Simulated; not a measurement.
The starting structures come from a database of crystals and need not be the phases stable at ambient conditions.

Crystal: InP (P6_3mc, wurtzite, not sure to be the ambient phase, 4 atoms a cell, 25.7 Å³ an atom); both levels run on this one cell.

Complex bands along the normal of (001) by the program (plane waves, PAW, no spin-orbit coupling). r2SCAN gives a gap of 1.11 eV and a slowest mid-gap decay of 0.073 1/Å.

**Question.** What does PBE give on the same cell, and what does that do to the current through 2 nm?

**Answer.** Gap 0.66 eV, κ = 0.049 1/Å. The mid-gap transmission through 2 nm changes by exp(2 × 20 × (0.073 − 0.049)) = a factor of 2.6 against r2SCAN.

The program is an electronic-structure code.
